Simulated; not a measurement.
Run on Rb2S (Fm-3m, 3 atoms in the cell): relaxation of cell and atoms.

Method: PBEsol, PAW files made with PBE (plane waves).

```yaml
crystal:
  lattice:
    - [0.00000, 3.82216, 3.82216]
    - [3.82216, 0.00000, 3.82216]
    - [3.82216, 3.82216, 0.00000]
  atoms:
    - { symbol: Rb, position: [0.75000, 0.75000, 0.75000] }
    - { symbol: Rb, position: [0.25000, 0.25000, 0.25000] }
    - { symbol: S, position: [0.00000, 0.00000, 0.00000] }
```

Reference input (self-consistent single point, DFT, PBEsol, plane waves, PAW files made with PBE): basis.ecutwfc = 420 eV; kpoints.mp_grid.grid = 5 5 5; hamiltonian.xc = pbesol; hamiltonian.pseudopotentials = {kind: paw} (the program's default PAW files); scf.occupations.method = fermi_dirac; scf.occupations.width = 0.05 eV. This run's input differs from it in these lines:

```diff
@@ -19,2 +19,4 @@
   occupations: { method: fermi_dirac, width: 0.05 eV }
+relax:
+  cell: {}
 output:
```

Output, abridged:

```
   [... SCF lines of the steps left out ...]
relax step   1: F+E_penalty+E_count = -7322.00358297 eV  Δ(F+E_penalty+E_count) = +0.000e0 eV  max|allowed force component| = 2.776e-17 eV/Å  Δτ_max = 0.0000 Å  P = +0.207 GPa  Ω = 111.676 Å³  (7 SCF iters, dr2 threshold 1.00e-7 eV, accepted)
relax step   2: F+E_penalty+E_count = -7322.00421474 eV  Δ(F+E_penalty+E_count) = -6.318e-4 eV  max|allowed force component| = 5.011e-17 eV/Å  Δτ_max = 0.0000 Å  P = +0.094 GPa  Ω = 112.369 Å³  energy of the carried Pulay correction = -1.770e-5 eV  [...]
relax step   3: F+E_penalty+E_count = -7322.00437236 eV  Δ(F+E_penalty+E_count) = -1.576e-4 eV  max|allowed force component| = 6.785e-17 eV/Å  Δτ_max = 0.0000 Å  P = +0.002 GPa  Ω = 112.948 Å³  energy of the carried Pulay correction = -3.241e-5 eV  [...]
relax step   4: F+E_penalty+E_count = -7322.00440756 eV  Δ(F+E_penalty+E_count) = -3.520e-5 eV  max|allowed force component| = 6.168e-17 eV/Å  Δτ_max = 0.0000 Å  P = +0.002 GPa  Ω = 112.948 Å³  stress off target by 2.14e-3 GPa  SCF on the basis [...]
basis re-selected at this cell: Δ(F+E_penalty+E_count) = -3.520e-5 eV, ΔP = +0.000 GPa vs the last step
the relaxation is at rest under the 48 symmetry operations that the run kept from its start: a minimum is not shown …
Stability not checked: this state was not tested for a lower state beside it, because too few of the mixer's solves of this state at the end of the SCF gave a …
Free energy (F): -7322.004408 eV
Internal energy: -7322.004408 eV  (E = F + TS)
   [... lines left out ...]
Fermi energy:    4.446222 eV
  cell:  # Å, volume = 112.9484 Å³
   [... lines left out ...]
    - [3.8366314735221367, 1.082766556990313e-34, 3.8366314735221367]
    - [3.8366314735221367, 3.8366314735221367, -7.643058049343385e-35]
  atoms:
    - { symbol: Rb, position: [0.7499999999999999, 0.7499999999999999, 0.7499999999999999] }
    - { symbol: Rb, position: [0.25, 0.25, 0.25] }
    - { symbol: S, position: [1.345442121736266e-34, -1.1599845600925156e-34, -2.5876578648217652e-34] }
```

The run converged. 

Summary of the result:
Free energy E − TS (on the zero of these files): -7322.0044 eV
Top of the valence band (on the code's own zero): 3.33 eV
Gap on the k-point mesh: 2.03 eV
Pressure: 0.00 GPa
Final cell: a = b = c = 5.4258 Å, α = β = γ = 60.00°
Final volume per atom: 37.65 Å³
Relaxation steps: 4

The starting cell comes from a database of computed structures (which also holds hypothetical and non-ambient phases and stackings), without a prior relaxation at this level. Its lattice was rescaled by a random factor within 2.5 % of one. The relaxation keeps the symmetry of its start, so its end need not be a minimum. The program's pressure includes its estimate of the finite-basis (Pulay) stress.

Keys are those of the program.
